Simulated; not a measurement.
**ZrO2 (Pnma, No. 62, 12 atoms in the cell; start mp-963; a measured phase of this formula has another space group): band gap by level of theory**

No measured value is used here.

```csv
level (code),value (eV),cell (Å³/atom)
LDA,2.80,9.70
PBEsol,2.83,9.94
r²SCAN,3.45,10.11
HSE06,4.44,10.11
PBE0,5.19,10.11
```

Computed values are for a static lattice. Spin–orbit coupling is included only where a level's name says +SOC; with heavier elements it mostly lowers gaps and can invert bands.  LDA, PBEsol, r²SCAN, HSE06, PBE0: the gap is read on the k mesh or supercell of the run alone and can be too large. LDA, PBEsol, r²SCAN: the relaxation could not lower the start's symmetry, so the cell can be a saddle point above a distorted one. Values are at the level's own equilibrium cell; HSE06 at the r²SCAN cell; PBE0 at the r²SCAN cell. K meshes differ between the levels. The program's density-functional and Hartree–Fock values are scalar-relativistic unless marked +SOC, with PAW data made under PBE.

A start named mp-… is a Materials Project structure, which need not be a measured phase.

The program is a code for electronic structure.
